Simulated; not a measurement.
A 118-atom cell of O vacancy + O vacancy in beta Ga2O3, charge +4, off equilibrium (a step of a relaxation). Calculation: PBE, PAW (plane waves to 420 eV). 2×2×2 shifted k-points, no spin polarisation. The relaxation began from the geometry relaxed at the charge before, with small random moves.

```
118
Lattice="12.455 0.000 0.002 0.000 9.250 0.000 -2.785 0.000 11.420" Properties=species:S:1:pos:R:3 pbc="T T T"
Ga    -0.824    -0.003     5.031
Ga     1.528     1.917     1.827
Ga     3.488    -0.002     3.961
Ga     4.804     1.534     1.147
Ga     6.302     1.564     4.564
Ga     7.763     0.005     1.780
Ga     9.533     1.618     3.830
Ga    11.084     0.020     1.196
O     -0.946     1.565     4.087
O      3.258     1.368     2.392
O      2.950     1.498     5.036
O      5.793     0.014     1.500
O      5.337    -0.004     4.232
O      8.094     1.548     0.633
O      7.647     1.529     3.240
O      9.721     0.004     2.469
O      9.567     0.000     5.095
O     12.206     1.515     1.439
Ga    -1.503     0.001     9.829
Ga     0.189     1.570     7.519
Ga     1.941     0.004     9.626
Ga     3.421     1.532     6.879
Ga     4.832     1.547    10.256
Ga     6.331    -0.004     7.525
Ga     8.064     1.558     9.662
Ga     9.588    -0.003     6.986
O     -2.376     1.542    10.066
O      0.426     0.002     6.350
O      0.018    -0.007     8.894
O      2.069     1.526     8.197
O      1.470     1.520    10.797
O      4.418    -0.009     7.138
O      3.840     0.003     9.964
O      6.775     1.517     6.353
O      6.198     1.534     8.943
O      8.282    -0.002     8.278
O      7.815     0.003    10.837
O     10.655     1.524     7.216
Ga    -0.004     3.082     4.571
Ga     1.590     4.660     1.798
Ga     3.312     3.115     4.015
Ga     4.830     4.632     1.181
Ga     6.244     4.622     4.531
Ga     7.747     3.094     1.771
Ga     9.534     4.625     3.929
Ga    11.086     3.107     1.178
O     -0.967     4.627     4.225
O      1.974     3.185     0.563
O      1.400     3.135     3.272
O      3.463     4.629     2.526
O      2.934     4.610     5.158
O      5.774     3.064     1.508
O      5.238     3.063     4.239
O      8.064     4.630     0.619
O      7.616     4.628     3.216
O      9.713     3.098     2.456
O      9.207     3.078     5.085
O     12.117     4.639     1.470
Ga    -1.361     3.105    10.197
Ga     0.160     4.625     7.480
Ga     1.903     3.091     9.646
Ga     3.450     4.615     6.958
Ga     4.825     4.626    10.238
Ga     6.378     3.077     7.504
Ga     8.115     4.625     9.619
Ga     9.653     3.087     6.893
O     -2.394     4.612     9.941
O      0.510     3.071     6.332
O     -0.006     3.074     8.917
O      2.055     4.622     8.219
O      1.557     4.628    10.813
O      4.435     3.057     7.165
O      3.828     3.078     9.959
O      6.715     4.619     6.329
O      6.208     4.625     8.938
O      8.298     3.068     8.224
O      7.803     3.085    10.825
O     10.668     4.624     7.175
Ga     0.020     6.164     4.545
Ga     1.555     7.401     1.764
Ga     3.303     6.101     4.027
Ga     4.819     7.738     1.137
Ga     6.298     7.677     4.564
Ga     7.748     6.166     1.770
Ga     9.530     7.629     3.831
Ga    11.096     6.178     1.180
O     -0.953     7.671     4.102
O      1.977     6.098     0.528
O      1.419     6.141     3.225
O      3.253     7.959     2.353
O      2.954     7.732     5.021
O      5.773     6.201     1.510
O      5.231     6.179     4.240
O      8.084     7.712     0.631
O      7.644     7.725     3.239
O      9.715     6.166     2.450
O      9.194     6.168     5.081
O     12.212     7.772     1.452
Ga    -1.376     6.128    10.160
Ga     0.193     7.675     7.506
Ga     1.905     6.160     9.643
Ga     3.421     7.702     6.871
Ga     4.830     7.707    10.253
Ga     6.377     6.162     7.504
Ga     8.063     7.695     9.659
Ga     9.650     6.159     6.885
O     -2.377     7.701    10.042
O      0.517     6.171     6.316
O     -0.003     6.174     8.904
O      2.070     7.718     8.191
O      1.479     7.735    10.793
O      4.434     6.176     7.157
O      3.828     6.175     9.954
O      6.774     7.722     6.353
O      6.198     7.712     8.943
O      8.298     6.175     8.222
O      7.818     6.172    10.827
O     10.659     7.719     7.198
```

### Question
Which atoms (counted from 1) feel the largest forces, and how much energy is released by the end of this relaxation?

### Answer

| atom | Fx | Fy | Fz | size (eV/Å) |
|---|---|---|---|---|
| Ga19 | -0.31 | -0.09 | -0.36 | 0.49 |
| Ga80 | -0.05 | 0.04 | 0.31 | 0.32 |
| Ga2 | 0.05 | -0.30 | 0.06 | 0.31 |
| Ga26 | -0.19 | -0.02 | -0.10 | 0.22 |
| Ga40 | 0.04 | -0.15 | -0.12 | 0.20 |
| O49 | 0.05 | 0.17 | 0.06 | 0.19 |
Relaxation lowers the energy by 0.14 eV.
